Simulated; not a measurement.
Starting geometry of a relaxation of a model of amorphous Si30N40Ta, as a machine-learned potential (CHGNet) left it. It is a model cell: composition and starting density were chosen by hand, and all elements were melted together. Formal charges leave 5 electrons over.

```
CELL_PARAMETERS angstrom
      9.29299     0.00000     0.00000
      0.00000     9.29299     0.00000
      0.00000     0.00000     9.29299
ATOMIC_POSITIONS crystal
  Si 0.61729 0.02216 0.71177
  Si 0.74163 0.42621 0.79308
  Si 0.97619 0.64168 0.88360
  Si 0.87701 0.38996 0.47849
  Si 0.39584 0.52760 0.12551
  Si 0.95587 0.36191 0.01968
  Si 0.67535 0.64245 0.03393
  Si 0.47215 0.35300 0.62313
  Si 0.19968 0.21782 0.80831
  Si 0.34477 0.24681 0.08655
  Si 0.14453 0.76106 0.45730
  Si 0.60413 0.83686 0.45813
  Si 0.65959 0.17548 0.00199
  Si 0.89579 0.13847 0.24101
  Si 0.84948 0.69137 0.31402
  Si 0.64189 0.42716 0.31690
  Si 0.39839 0.97789 0.94119
  Si 0.57163 0.04798 0.20580
  Si 0.89687 0.89683 0.05834
  Si 0.16921 0.47724 0.61904
  Si 0.13042 0.60757 0.17989
  Si 0.91068 0.94148 0.51373
  Si 0.58811 0.67407 0.75570
  Si 0.10601 0.90490 0.76541
  Si 0.36645 0.82116 0.23981
  Si 0.38156 0.56829 0.40966
  Si 0.93543 0.18920 0.73529
  Si 0.13473 0.03225 0.28053
  Si 0.13710 0.33506 0.30418
  Si 0.67000 0.14147 0.48960
  N  0.25350 0.62309 0.52951
  N  0.24238 0.19035 0.24910
  N  0.23603 0.89270 0.35148
  N  0.84914 0.34970 0.66007
  N  0.44925 0.93469 0.12255
  N  0.57944 0.04145 0.88812
  N  0.01702 0.54423 0.04365
  N  0.33200 0.41776 0.00218
  N  0.47886 0.72812 0.36286
  N  0.30262 0.13834 0.94143
  N  0.58720 0.52028 0.15677
  N  0.57924 0.84166 0.64864
  N  0.28991 0.34069 0.68230
  N  0.06476 0.38481 0.47344
  N  0.27974 0.85971 0.84263
  N  0.80082 0.05529 0.63207
  N  0.76367 0.31980 0.94878
  N  0.04578 0.83793 0.59463
  N  0.58198 0.01229 0.38661
  N  0.03580 0.28291 0.87637
  N  0.75200 0.05797 0.12736
  N  0.28789 0.69659 0.11738
  N  0.78806 0.59794 0.86442
  N  0.98333 0.06843 0.39671
  N  0.57472 0.48013 0.72260
  N  0.25705 0.48582 0.27195
  N  0.52799 0.69719 0.92849
  N  0.01925 0.00476 0.13908
  N  0.97361 0.83168 0.89407
  N  0.55148 0.18182 0.62407
  N  0.79020 0.52686 0.38004
  N  0.79039 0.81989 0.43450
  N  0.97736 0.30339 0.19476
  N  0.52778 0.21708 0.13551
  N  0.75624 0.26090 0.37849
  N  0.49396 0.42388 0.44165
  N  0.03608 0.68905 0.31737
  N  0.11418 0.57874 0.77125
  N  0.79485 0.75107 0.13503
  N  0.09722 0.08736 0.71564
  Ta 0.29638 0.63801 0.89197
```

These are PBE, scalar-relativistic without spin-orbit coupling (plane waves to 420 eV, PAW) values and carry that method's errors. Sampling: the zone centre alone; Fermi-Dirac width 0.02 eV; collinear spin, started from a total moment of 1 μB (at the end a net moment of 1.0 μB). The cell is held.

Neighbours within Si-Si 2.60 Å, Si-N 2.12 Å, Si-Ta 2.78 Å, N-N 1.70 Å, N-Ta 2.65 Å, Ta-Ta 3.12 Å count as bonded. Two cations that share two anions don't count as bonded, nor two that share one unless they lie closer than Si-Si 2.38 Å, Si-Ta 2.71 Å, Ta-Ta 3.04 Å.

Q: What does the relaxation do?

A: The energy falls by 62 meV/atom in 22 steps, and the largest force component goes from 1.98 to 0.027 eV/Å. The calculation finished and met its thresholds. Stress components of up to 5.5 GPa stay. Mean coordination at one set of cut-offs (metal atoms count anions alone where O, N, F or Cl are present): Si 3.97 to 3.97, N 3.10 to 3.08, Ta 5.00 to 5.00. A later run seeded with moments kept them.

Q: Which 6 atoms move most, and how (Å, apart from the cell's own change and a common shift)?

A: 
| atom | dx | dy | dz |
|---|---|---|---|
| Si23 | -0.75 | -0.14 | 0.00 |
| Si5 | 0.50 | 0.24 | -0.43 |
| Si27 | -0.18 | 0.01 | 0.48 |
| Si13 | 0.29 | -0.08 | -0.26 |
| N46 | -0.27 | -0.13 | -0.25 |
| N57 | 0.06 | -0.24 | 0.21 |
